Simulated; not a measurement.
ZrAu2 (I4/mmm, No. 139; structure not from a measured cell) was calculated with r²SCAN (plane waves, PAW).

Run with plane-wave cutoff 560 eV, 22×22×22 k mesh, Fermi–Dirac smearing 0.05 eV, scalar-relativistic PAW data made under PBE.

Computed at the level's own relaxed cell.

Task: Give the computed lattice parameter a, c axis length and bulk modulus B0.

Result: 
lattice parameter a: 3.577 Å
c axis length: 8.789 Å
bulk modulus B0: 157 GPa

The run finds no gap.

Note: the relaxation could not lower the start's symmetry, so the cell can be a saddle point above a distorted one; the bulk modulus is −V dP/dV from two relaxed cells at ±2 % in volume.

Spin–orbit coupling is not included; it can shift volumes and moduli of such heavy elements.

The program is a first-principles code.
